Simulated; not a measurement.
ZnO under load (space group P6_3mc), r2SCAN with spin-orbit coupling, rigid bands run with an electronic-structure code. Condition of this run: hydrostatic pressure of -6.6 GPa (compression positive) (the target of the relaxation). Band gap 1.15 eV, N_c = 2.13e18 cm⁻³ and N_v = 8.47e19 cm⁻³ at 300 K, conductivity masses along y (a = (3.29, 0.00, 0.00) Å; b = (-1.64, 2.84, 0.00) Å; c = (0.00, 0.00, 5.30) Å) of 0.197 mₑ (electrons) and 1.92 mₑ (holes). Take k_BT = 0.02585 eV.

Q: Find the intrinsic carrier density and the intrinsic Fermi level.

A: n_i = √(N_c N_v) exp(−E_g/2k_BT) = 1.34e19 × exp(−22.24) = 2.9e9 cm⁻³. The level lies (k_BT/2) ln(N_v/N_c) = 48 meV from mid-gap (positive towards the conduction band). Each 0.1 eV added to the gap lowers n_i by a factor of 6.9.

Q: What thermal injection velocity √(2k_BT/πm) limits a ballistic channel along the direction named?

A: 1.21e7 cm/s for electrons and 3.88e6 cm/s for holes, a ratio of √(m_h/m_e) = 3.12, for dilute carriers.

Q: A film of it is 8 nm thick, with its normal along the direction named. Estimate the confinement energies in an infinite well.

A: ħ²π²/(2m t²) = 0.376 eV·nm²/(m/mₑ × t²) gives 29.8 meV for electrons and 3.06 meV for holes, so the gap would widen to about 1.18 eV. Finite barriers and nonparabolic bands lower this, and with several valleys or bands the heaviest mass along the normal sets the lowest level, not this average.

Rigid bands with the computed gap; masses take one relaxation time for all states. Geometry: cell and atoms relaxed with PBEsol.
